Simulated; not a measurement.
zinc blende BP, (111) cell, on its own PBE lattice.

```xyz
6
Lattice="3.2162 0.0000 0.0000 -1.6081 2.7853 0.0000 0.0000 0.0000 7.8781" Properties=species:S:1:pos:R:3 pbc="T T T"
B      0.0000     0.0000     0.0000
P      0.0000     0.0000     1.9695
B      0.0000     1.8569     2.6260
P      0.0000     1.8569     4.5956
B      1.6081     0.9284     5.2521
P      1.6081     0.9284     7.2216
```

Values marked by level come from PBE (plane waves to 420 eV, PAW); PBE with spin-orbit coupling (plane waves to 420 eV, PAW); HSE06 (plane waves to 420 eV, PAW). Geometries and values that name no level are of the first. Values not marked SOC have no spin–orbit coupling; PBE gaps are too small against experiment. Its k-point mesh 12×12×4, Fermi–Dirac width 0.01 eV. HSE06 ran on meshes of its own (9×9×3); its edges and gaps are taken over the mesh and over extra points off it, mostly where PBE has its edges.

All levels ran on one geometry.

```
level       mesh  gap (eV)  valence edge over the mean potential (eV)  conduction edge (eV)
-------  -------  --------  -----------------------------------------  --------------------
PBE      12×12×4      1.25                                       7.30                  8.55
HSE06      9×9×3      1.97                                       6.88                  8.85
PBE+SOC  12×12×4      1.24                                       7.32                  8.55
```
